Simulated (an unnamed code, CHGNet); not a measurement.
WCl6 (R-3, No. 148): c axis length by level of theory

No measured value is used here.

Problem. Put these levels in order of the c axis length that they give for WCl6 (R-3, No. 148), smallest first: CHGNet 0.3.0 (CHGNet), LDA (unnamed code), PBEsol (unnamed code), r²SCAN (unnamed code).

Solution. LDA (15.985 Å), PBEsol (16.861 Å), r²SCAN (17.120 Å), CHGNet 0.3.0 (24.283 Å)

Density-functional levels without +SOC have no spin–orbit coupling. WCl6 is a molecular crystal, and under CHGNet 0.3.0 its layers of molecules drifted apart: the cell's volume grew by over 20 % from its start, and 24.283 Å is where the relaxation stopped, not the axis of a well-bound crystal. The unnamed code's density-functional and Hartree–Fock values are scalar-relativistic unless marked +SOC, with PAW data made under PBE.

Machine-learned potentials (CHGNet 0.3.0) are trained on DFT data, which may include these solids.
